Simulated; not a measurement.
Start of a relaxation of MoTe2 on MoTe2 on MoTe2 (MoTe2 trigonal-prismatic (1H); facing Te atop Te, which symmetry holds and which is mostly a maximum against sliding):

```xyz
9
Lattice="3.5036 0.0000 0.0000 -1.7518 3.0342 0.0000 0.0000 0.0000 35.0600" Properties=species:S:1:pos:R:3 pbc="T T T"
Te     1.7518     1.0114     9.0000
Mo     0.0000     2.0228    10.8100
Te     1.7518     1.0114    12.6200
Te     1.7518     1.0114    15.7200
Mo     0.0000     0.0000    17.5300
Te     1.7518     1.0114    19.3400
Te     1.7518     1.0114    22.4400
Mo     0.0000     2.0228    24.2500
Te     1.7518     1.0114    26.0600
```

Computed with PBE+D3(BJ) (plane waves to 420 eV, PAW). No spin–orbit coupling; the runs are not spin-polarised. Its k-point mesh 9×9×1, Fermi–Dirac width 0.01 eV. A dipole correction is on.

Held fixed: the whole cell; free forces relaxed under 0.012 eV/Å.

Question: What does it relax into, and how much energy is released?

Answer: The energy falls by 0.865 eV, and the end has space group P-6m2, which the start had and the run cannot lower; the largest move of an atom within the cell is 0.867 Å (Te9).

```xyz
9
Lattice="3.5036 0.0000 0.0000 -1.7518 3.0342 0.0000 0.0000 0.0000 35.0600" Properties=species:S:1:pos:R:3 pbc="T T T"
Te     1.7518     1.0114     8.1339
Mo     0.0000     2.0228     9.9499
Te     1.7518     1.0114    11.7668
Te     1.7518     1.0114    15.7137
Mo     0.0000     0.0000    17.5296
Te     1.7518     1.0114    19.3455
Te     1.7518     1.0114    23.2936
Mo     0.0000     2.0228    25.1106
Te     1.7518     1.0114    26.9266
```
